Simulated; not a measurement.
```xyz
2
Lattice="0.0110 2.6094 2.5971 2.6094 0.0110 2.5971 2.6203 2.6203 0.0000" Properties=species:S:1:pos:R:3 pbc="T T T"
Mg     0.0000     0.0000     0.0000
S      2.6203     2.6203     2.5971
```

Calculation: r2SCAN with spin-orbit coupling, rigid bands (plane waves, PAW). Condition of this run: uniaxial stress along [110] of -1 GPa (compression positive) (the target of the relaxation). How the cell was made: cell and atoms relaxed with r2SCAN, then loaded as said.

What conductivity effective mass do dilute holes have at 300 K?

0.98 (x), 0.98 (y), 1.19 (z) mₑ, each from the diagonal conductivity along that Cartesian axis. Under this stress x and y are not principal axes: the conductivity has a large negative xy term, so holes are much heavier along [110] than along [1-10].

What conductivity effective mass do dilute electrons have at 300 K?

0.34 (x), 0.34 (y), 0.42 (z) mₑ.

And the band gap?

3.37 eV at this level; semilocal functionals usually fall short of the measured gap.

Rigid bands, one relaxation time for all states, no polarons.
